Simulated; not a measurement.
Consider this model of molten carbon (C64). The frame is taken from the liquid, at a set temperature of 4500 K (mean kinetic temperature of the stretch 4768 K), run with the CHGNet potential and a short-range wall. The volume is set by the preparation, not predicted. It is a model cell: composition and starting density were chosen by hand, and all elements were melted together. Levels lie close to the Fermi energy in this frame, and no moments were tried. The stretch lasted under a few ps.

```
CELL_PARAMETERS angstrom
      8.11847     0.00000     0.00000
      0.00000     8.11847     0.00000
      0.00000     0.00000     8.11847
ATOMIC_POSITIONS crystal
  C  0.77676 0.25030 0.87997
  C  0.25676 0.65466 0.33538
  C  0.25938 0.05173 0.43368
  C  0.32936 0.86720 0.07409
  C  0.55144 0.22157 0.92975
  C  0.78897 0.91756 0.85000
  C  0.27231 0.98943 0.13031
  C  0.28469 0.43197 0.13628
  C  0.64262 0.54551 0.82116
  C  0.61896 0.15574 0.04794
  C  0.54448 0.39910 0.81860
  C  0.60026 0.57833 0.25194
  C  0.38463 0.17226 0.55046
  C  0.71049 0.64279 0.94366
  C  0.12823 0.59553 0.85062
  C  0.49048 0.68428 0.23851
  C  0.40655 0.98580 0.93232
  C  0.60724 0.22856 0.35199
  C  0.12642 0.49225 0.26501
  C  0.61866 0.36056 0.63139
  C  0.60617 0.88241 0.85853
  C  0.21849 0.87365 0.51385
  C  0.63341 0.59393 0.53284
  C  0.68686 0.53356 0.10104
  C  0.27980 0.44555 0.97520
  C  0.12836 0.31500 0.34689
  C  0.92166 0.55049 0.64253
  C  0.05675 0.23064 0.01934
  C  0.17339 0.73862 0.42547
  C  0.51824 0.12157 0.21427
  C  0.57378 0.73578 0.97633
  C  0.98248 0.52573 0.21382
  C  0.34129 0.11937 0.21899
  C  0.77112 0.23327 0.67760
  C  0.75581 0.18367 0.37902
  C  0.85295 0.15744 0.56355
  C  0.03409 0.75586 0.99578
  C  0.05826 0.13544 0.59268
  C  0.78953 0.08583 0.98079
  C  0.45168 0.64681 0.57171
  C  0.91371 0.10085 0.11967
  C  0.76309 0.54305 0.67602
  C  0.17228 0.08027 0.72815
  C  0.11667 0.17326 0.46579
  C  0.52398 0.23080 0.51560
  C  0.69838 0.61950 0.37247
  C  0.93197 0.38255 0.96214
  C  0.04474 0.95231 0.11446
  C  0.18031 0.88018 0.71390
  C  0.98706 0.62259 0.49714
  C  0.91702 0.59273 0.34715
  C  0.39983 0.70229 0.40153
  C  0.86679 0.24875 0.24003
  C  0.82233 0.41635 0.08607
  C  0.41550 0.70829 0.06946
  C  0.23507 0.28008 0.23089
  C  0.12672 0.75612 0.83033
  C  0.34809 0.43190 0.81216
  C  0.41362 0.12914 0.87418
  C  0.34196 0.53639 0.66410
  C  0.09878 0.08874 0.02644
  C  0.30913 0.15397 0.72099
  C  0.85086 0.77502 0.92719
  C  0.02644 0.48140 0.80665
```

Method: PBE, scalar-relativistic without spin-orbit coupling (plane waves to 420 eV, PAW). Sampling: one k-point at (1/4, 1/4, 1/4); Fermi-Dirac width 0.1 eV; no spin polarisation. One k-point is coarse where levels lie close to the Fermi energy, as here: forces can move by some tenths of an eV/Å on a denser mesh.

Question: What static pressure (without the ions' kinetic part) does the frame have on this sampling and cutoff?

Answer: 11.48 GPa

Question: Give the DFT forces beside those of the CHGNet potential, and the mean absolute difference of the components.

Answer: 
```tsv
atom	Fx	Fy	Fz	Fx CHGNet	Fy CHGNet	Fz CHGNet
C1	3.10	-2.43	-3.89	4.48	-2.06	-3.54
C2	-2.78	-6.94	-5.10	-1.54	-6.99	-4.70
C3	2.50	2.22	1.43	2.33	1.98	2.53
C4	7.85	-9.10	-10.31	6.90	-8.14	-7.25
C5	-5.35	5.99	-10.63	-4.12	7.87	-8.16
C6	-2.80	0.57	4.12	-2.85	0.28	3.96
C7	-7.23	7.81	5.68	-7.56	7.61	3.72
C8	-3.33	-3.38	2.10	-2.79	-1.23	0.46
C9	4.00	-2.07	-2.12	3.51	-1.48	-3.09
C10	5.33	-7.16	11.27	3.23	-5.01	9.71
C11	-1.70	0.04	-2.95	-1.79	-1.81	-2.37
C12	6.30	-4.77	-6.46	5.72	-5.74	-4.93
C13	-6.88	-4.19	2.72	-7.06	-5.67	1.62
C14	1.86	-0.81	6.14	1.09	-0.82	5.46
C15	2.77	-2.66	2.26	2.24	-2.28	1.14
C16	-7.46	4.46	-0.30	-7.68	5.03	0.50
C17	3.10	-10.84	3.18	2.10	-9.04	1.45
C18	-8.38	-3.53	1.02	-7.10	-3.26	0.15
C19	10.79	-1.90	0.98	9.42	-1.27	0.57
C20	-0.18	-5.52	1.90	-0.88	-5.43	2.33
C21	-3.47	-1.56	4.40	-2.43	-0.26	1.72
C22	0.15	3.19	3.65	-0.23	3.80	2.86
C23	1.19	0.52	2.53	2.17	-0.52	2.85
C24	3.83	-2.88	-1.41	2.74	-2.14	-1.58
C25	0.03	2.43	-4.47	-0.09	2.05	-2.31
C26	-0.71	-0.53	1.33	-1.85	-0.56	1.18
C27	4.35	-0.19	1.67	4.04	-0.97	2.89
C28	-4.20	9.67	-1.58	-4.01	10.45	-1.41
C29	-9.76	3.03	7.57	-9.72	3.14	7.06
C30	3.57	3.97	-0.19	3.69	3.66	-0.75
C31	-5.14	5.75	-4.37	-3.01	4.33	-3.39
C32	-7.36	3.16	-2.51	-5.19	1.88	-3.16
C33	-1.99	1.25	3.32	-0.50	0.85	3.07
C34	-3.32	3.57	4.62	-3.37	3.93	4.32
C35	11.43	1.51	-0.35	10.19	0.80	0.84
C36	1.64	-0.25	-1.86	2.35	-0.80	-2.95
C37	-2.72	3.47	-0.85	-2.97	4.72	-0.91
C38	-10.07	-2.98	11.48	-10.81	-1.35	10.89
C39	-1.05	1.90	-0.39	-1.55	1.15	-0.40
C40	0.89	-3.65	-1.99	0.92	-3.22	-1.62
C41	-0.15	0.40	-0.04	1.26	0.12	-0.68
C42	-8.32	1.20	-2.15	-7.79	2.47	-2.48
C43	-8.99	-7.03	-1.28	-8.18	-6.15	-0.90
C44	7.59	4.52	-13.87	7.22	3.07	-12.98
C45	4.68	5.87	-2.00	5.42	5.67	-1.52
C46	6.34	-2.51	6.00	7.38	-1.22	5.43
C47	2.14	-5.12	-6.31	1.52	-5.20	-6.16
C48	-0.51	-1.66	0.35	-0.82	-2.56	-0.18
C49	-0.63	1.16	-1.31	0.49	2.76	-2.23
C50	2.13	0.66	1.16	2.64	1.25	-0.76
C51	-7.51	1.99	1.97	-8.25	2.04	3.45
C52	4.29	-0.18	-1.00	2.98	-1.30	-1.72
C53	-1.04	-3.08	-1.35	-1.01	-2.30	-0.10
C54	0.02	1.55	7.97	0.91	1.19	7.54
C55	3.20	3.89	1.95	2.88	2.94	1.71
C56	6.51	-1.21	-3.03	5.00	-1.73	-2.17
C57	1.43	6.57	-0.89	0.67	3.79	-0.01
C58	3.19	1.98	-0.45	2.86	1.46	-1.09
C59	-0.63	7.19	-5.52	-1.38	4.12	-3.38
C60	0.65	1.07	1.54	0.98	1.38	1.05
C61	2.18	-5.90	-2.38	2.89	-7.05	-0.99
C62	8.40	4.11	0.37	7.54	3.24	0.24
C63	1.73	-1.12	-0.18	1.57	-1.01	0.30
C64	-5.51	-1.48	-1.19	-4.79	-0.42	-1.08
```
(forces in eV/Å)
Mean absolute difference 0.812 eV/Å against an r.m.s. DFT component of 4.58 eV/Å.
